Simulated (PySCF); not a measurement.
PySCF 2.14.0, TPSSH/def2-svp, df: Cr(O)(NMe)(Br)(OMe) (C[N]=[Cr](=[O])([Br])[O]C), 13 atoms. The geometry is a generated start, not checked to be a minimum at this level.

| Quantity | Value |
|---|---|
| task | energy |
| method | tpssh |
| basis | def2-svp |
| two-electron scheme | density fitting |
| mol.max_memory | 3000 MB |
| mf.max_cycle | 100 |
| mf.conv_tol | 1e-09 (default) |
| mf.grids.level | 3 (default) |
| basis functions | 163 |
| grid points | 170480 |

```xyz
13

Cr    -0.4487     0.7494     0.5972
O     -0.0361     2.1929     1.0011
N     -0.6086     0.5655    -1.0276
C     -0.6050     0.7095    -2.4058
H     -1.5840     1.0786    -2.7341
H      0.1482     1.4532    -2.7005
H     -0.3987    -0.2443    -2.9087
Br    -2.6110     0.5608     1.3129
O      0.3934    -0.5242     1.2736
C      1.2631    -1.4441     1.7941
H      0.7079    -2.3360     2.1097
H      1.9919    -1.7402     1.0261
H      1.7875    -1.0210     2.6620
```

Charge 0 and multiplicity 1 are set for this test and not shown to be the ground state.

With the defaults (mf.DIIS = CDIIS, mf.diis_space = 8, mf.diis = true, mf.damp = 0, mf.diis_start_cycle = 1, mf.init_guess = minao, mf.level_shift = 0, newton = off) it converges in 21 Fock builds. One run each on 2 threads, 1 BLAS thread, with these changes:
- mf.diis_space = 3
- mf.init_guess = atom
- mf.level_shift = 1 Hartree
- mf.init_guess = sap
- mf.DIIS = EDIIS
- mf.damp = 0.7, mf.diis_start_cycle = 8
- mf.diis = false
- mf.diis = false, mf.damp = 0.7, mf.diis_start_cycle = 999
- newton = Hessian by the SCF's own integrals

**Question.** Which runs fail or end elsewhere than the default run?

**Answer.** No convergence: mf.DIIS = EDIIS; mf.diis_space = 3; mf.diis = false; mf.diis = false, mf.damp = 0.7, mf.diis_start_cycle = 999 (the run ends without SCF convergence in 100 cycles). The rest reach the solution of the defaults.

```tsv
setting	Fock builds	end
mf.init_guess = atom	20	same solution
the defaults	21	same solution
mf.init_guess = sap	23	same solution
mf.damp = 0.7, mf.diis_start_cycle = 8	43	same solution
newton = Hessian by the SCF's own integrals	46	same solution
mf.level_shift = 1 Hartree	72	same solution
mf.DIIS = EDIIS	101	no convergence
mf.diis_space = 3	101	no convergence
mf.diis = false	101	no convergence
mf.diis = false, mf.damp = 0.7, mf.diis_start_cycle = 999	101	no convergence
```

Under newton the count holds the products with the orbital Hessian.
